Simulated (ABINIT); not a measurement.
# Input and output of a self-consistent single point for Ag (Fm-3m, 1 atom in the cell) (ABINIT)

Method: PBE, norm-conserving pseudopotentials (PseudoDojo nc-sr-05 PBE standard) (plane waves; ABINIT 10.0.3).

Input as run:

```
# Ag, PseudoDojo nc-sr-05 PBE standard
pp_dirpath "./"
pseudos "Ag.upf"
acell 3*1.0 Angstrom
rprim
        -0.0000000000    2.0552250000    2.0552250000
         2.0552250000    0.0000000000    2.0552250000
         2.0552250000    2.0552250000    0.0000000000
natom 1
ntypat 1
znucl 47
typat 1
xcart
         0.0000000000    0.0000000000    0.0000000000
      Angstrom
ecut 41
ixc 11
occopt 3
tsmear 0.1 eV
nband 15
kptopt 1
ngkpt 8 8 8
nshiftk 1
shiftk 0 0 0
nstep 60
tolvrs 1.0e-10
prtwf 0
prtden 0
enunit 1
```

The program printed (abridged):

```
 Symmetries : space group Fm -3 m (#225); Bravais cF (face-center cubic)

 -outvars: echo values of preprocessed input variables --------
            acell      1.8897261329E+00  1.8897261329E+00  1.8897261329E+00 Bohr
             ecut      4.10000000E+01 Hartree
           enunit           1
              ixc          11
         kptrlatt        8    0    0      0    8    0      0    0    8
          kptrlen      4.39403213E+01
            natom           1
            nband          15
            ngfft          32      32      32
             nkpt          29
            nstep          60
             nsym          48
           ntypat           1
           occopt           3
            rprim     -0.0000000000E+00  2.0552250000E+00  2.0552250000E+00
                       2.0552250000E+00  0.0000000000E+00  2.0552250000E+00
                       2.0552250000E+00  2.0552250000E+00  0.0000000000E+00
          spgroup         225
           tolvrs      1.00000000E-10
           tsmear      3.67493254E-03 Hartree
            typat      1
            znucl       47.00000

== DATASET  1 ==================================================================

 Exchange-correlation functional for the present dataset will be:
  GGA: Perdew-Burke-Ernzerhof functional - ixc=11
 Citation for XC functional:
  J.P.Perdew, K.Burke, M.Ernzerhof, PRL 77, 3865 (1996)

 Real(R)+Recip(G) space primitive vectors, cartesian coordinates (Bohr,Bohr^-1):
 R(1)=  0.0000000  3.8838124  3.8838124  G(1)= -0.1287395  0.1287395  0.1287395
 R(2)=  3.8838124  0.0000000  3.8838124  G(2)=  0.1287395 -0.1287395  0.1287395
 R(3)=  3.8838124  3.8838124  0.0000000  G(3)=  0.1287395  0.1287395 -0.1287395
 Unit cell volume ucvol=  1.1716684E+02 bohr^3
 Angles (23,13,12)=  6.00000000E+01  6.00000000E+01  6.00000000E+01 degrees

 getcut: wavevector=  0.0000  0.0000  0.0000  ngfft=  32  32  32
         ecut(hartree)=     41.000   => boxcut(ratio)=   2.02125

12 -101130 2 -1 1538                          pspcod,pspxc,lmax,lloc,mmax
     nproj     2     2     2

   5.23596063E+02                                ecore*ucvol(ha*bohr**3)

_setup2: Arith. and geom. avg. npw (full set) are    1470.072    1470.052

--- !BeginCycle
solver: {iscf: 7, nstep: 60, nline: 4, wfoptalg: 0, }
tolerances: {tolvrs: 1.00E-10, }
...

     iter   Etot(hartree)      deltaE(h)  residm     vres2
 ETOT  1  -154.96508688938    -1.550E+02 1.583E-01 5.738E+01
 ETOT  2  -155.00056891457    -3.548E-02 6.158E-03 6.399E+01
 ETOT  3  -155.01812829447    -1.756E-02 1.773E-03 3.759E-02
 ETOT  4  -155.01814052584    -1.223E-05 3.497E-04 4.200E-04
 ETOT  5  -155.01814055869    -3.285E-08 1.011E-04 7.509E-06
 ETOT  6  -155.01814055955    -8.623E-10 3.965E-05 5.748E-07
 ETOT  7  -155.01814055968    -1.241E-10 3.103E-05 8.923E-10
 ETOT  8  -155.01814055967     4.405E-12 2.047E-05 1.123E-11

 At SCF step    8       vres2   =  1.12E-11 < tolvrs=  1.00E-10 =>converged.

 Cartesian components of stress tensor (hartree/bohr^3)
  sigma(1 1)= -1.02426172E-04  sigma(3 2)=  0.00000000E+00
  sigma(2 2)= -1.02426172E-04  sigma(3 1)=  0.00000000E+00
  sigma(3 3)= -1.02426172E-04  sigma(2 1)=  0.00000000E+00

 ----iterations are completed or convergence reached----

 reduced coordinates (array xred) for    1 atoms
       0.000000000000      0.000000000000      0.000000000000
 cartesian forces (eV/Angstrom) at end:
    1     -0.00000000000000    -0.00000000000000    -0.00000000000000
 frms,max,avg= 0.0000000E+00 0.0000000E+00   0.000E+00  0.000E+00  0.000E+00 e/A
 length scales=  1.889726132886  1.889726132886  1.889726132886 bohr
              =  1.000000000000  1.000000000000  1.000000000000 angstroms
 Fermi (or HOMO) energy (eV) =  10.52590   Average Vxc (eV)= -12.58259
 Eigenvalues (   eV  ) for nkpt=  29  k points:
 kpt#   1, nband= 15, wtk=  0.00195, kpt=  0.0000  0.0000  0.0000 (reduced coord)
 -81.31670  -44.71079  -44.71079  -44.71079    2.97780    5.91318    5.91318    5.91318
   6.91974    6.91974   26.77484   30.20513   30.20513   30.20513   34.87535
 prteigrs : prtvol=0 or 1, do not print more k-points.

--- !EnergyTerms
comment             : Components of total free energy in Hartree
kinetic             :  5.29724110051361E+01
hartree             :  3.58984966619798E+01
xc                  : -2.31637565458425E+01
Ewald energy        : -1.06540625674566E+02
psp_core            :  4.46880750737417E+00
local_psp           : -1.16774514173256E+02
non_local_psp       : -1.87851522204906E+00
internal            : -1.55017696441224E+02
'-kT*entropy'       : -4.44118446810424E-04
total_energy        : -1.55018140559671E+02
total_energy_eV     : -4.21825812803264E+03
band_energy         : -1.32720732145270E+01
...

-Cartesian components of stress tensor (GPa)         [Pressure=  3.0135E+00 GPa]
- sigma(1 1)= -3.01348151E+00  sigma(3 2)=  0.00000000E+00
- sigma(2 2)= -3.01348151E+00  sigma(3 1)=  0.00000000E+00
- sigma(3 3)= -3.01348151E+00  sigma(2 1)=  0.00000000E+00

 Calculation completed.
```

The run converged in 8 iterations.

The starting cell has typed, rounded lattice constants, without a prior relaxation at this level. Its lattice was rescaled by up to half a per cent. With a pressure of about 3 GPa the cell is away from its equilibrium volume at this level.
